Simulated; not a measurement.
For Ca2ZnN2 (I4/mmm, No. 139), PBEsol (PAW) gives:

| Item | Value |
|---|---|
| lattice constant a | 3.545 Å |
| c axis length | 12.428 Å |
| bulk modulus | 86.2 GPa |
| cohesive energy | 4.13 eV/atom |
| band gap at the measured cell | 0.72 eV |

Q: What does r²SCAN (PAW) give for the same quantities?

A: 
- lattice constant a: 3.572 Å (rises by 0.8 %)
- lattice parameter c: 12.500 Å (goes up by 0.6 %)
- bulk modulus: 86.7 GPa (grows by 0.6 %)
- cohesive energy: 3.91 eV/atom (falls by 0.22 eV/atom)
- band gap at the measured cell: 1.01 eV (goes up by 0.29 eV)

For comparison: band gap 1.6 eV (measured, temperature not stated, no zero-point or thermal correction; as tabulated in Kumar and Gautam (2023), arXiv:2209.12458).

Changes are worked out from the printed values.

Unless a cell is named, each level is at its own relaxed cell (PBEsol 15.62, r²SCAN 15.95 Å³/atom).

Density-functional gaps are differences of (generalised) Kohn–Sham levels.

Caveats: the bulk modulus is −V dP/dV from two relaxed cells at ±2 % in volume (PBEsol, r²SCAN). The program's density-functional and Hartree–Fock values are scalar-relativistic unless marked +SOC, with PAW data made under PBE.
